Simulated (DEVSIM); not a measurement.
Structure: TaN/Ta2O5/p-Ge capacitor, at 400 K.

```tsv
layer (left to right)	material	thickness (nm)	Na (cm⁻³)
1	Ta2O5	8.40	-
2	Ge	2500	5.5e16
```

Metal gate on the left, work function 4.4 eV. Fixed charge at the semiconductor interface -1.8e10 cm⁻² (in units of +e); interface traps 2.5e10 cm⁻² eV⁻¹, uniform in energy, neutral level at 0.5 of the gap above the valence band.

The device is made up for the run: typed textbook-type constants, with dimensions and the other settings drawn at random. Values at 300 K; Nc and Nv go as T^1.5, mobilities as T to minus their exponent, the gap by Varshni's rule with the affinity fixed.

```
parameter         Ta2O5        Ge
----------------  -----  --------
gap (eV)            4.4     0.664
affinity (eV)       3.3         4
permittivity         24        16
Nc (cm⁻³)             -   1.04e19
Nv (cm⁻³)             -      6e18
Varshni α (eV/K)      -  0.000477
Varshni β (K)         -       235
```

Model (solved in DEVSIM): 1D Poisson equation in equilibrium, Boltzmann statistics, complete ionisation; no quantum confinement or tunnelling. Metal contacts follow the ideal Schottky-Mott rule: no Fermi-level pinning, no interface dipoles.

Q: Give the band bending (positive: bands bend down) and minority sheet density.

A: 
```json
[
 {"Vg (V)": "-0.35", "ψs (V)": "-0.170", "minority carriers (cm⁻²)": "9.1e9"},
 {"Vg (V)": "-0.2", "ψs (V)": "-0.105", "minority carriers (cm⁻²)": "9.1e9"},
 {"Vg (V)": "-0.05", "ψs (V)": "-0.003", "minority carriers (cm⁻²)": "9.2e9"},
 {"Vg (V)": "0.1", "ψs (V)": "0.127", "minority carriers (cm⁻²)": "1.1e10"},
 {"Vg (V)": "0.25", "ψs (V)": "0.263", "minority carriers (cm⁻²)": "6.1e10"},
 {"Vg (V)": "0.4", "ψs (V)": "0.371", "minority carriers (cm⁻²)": "6.5e11"},
 {"Vg (V)": "0.55", "ψs (V)": "0.432", "minority carriers (cm⁻²)": "2.0e12"}
]
```
